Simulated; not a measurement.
# A computed series for BaF2: response to strain

The reference is BaF$_{2}$ in the fluorite structure (space group Fm-3m, No. 225; a = 6.246 Å). Axes: x, y, z lie along the cube axes.

Strains are applied to the cell and any free atomic positions relax; under biaxial strain the out-of-plane vector relaxes too; under stress the whole cell relaxes.

Calculations: PBE (plane waves to 420 eV, PAW, scalar-relativistic without spin-orbit coupling).

Candidates:
(a) isotropic strain +2.24 %
(b) biaxial strain −1.16 %, plane normal [001], relaxed out of plane
(c) uniaxial stress, 8 GPa tension along z

For the base:

* **Band gap**: 6.73 eV

**Question.** Order them by band gap, lowest first.

**Answer.** (c) uniaxial stress, 8 GPa tension along z (6.08 eV), (a) isotropic strain +2.24 % (6.43 eV), (b) biaxial strain −1.16 %, plane normal [001], relaxed out of plane (6.77 eV)

Beyond what the load breaks, stability against distortions was not tested.

The program is a code for electronic structure.
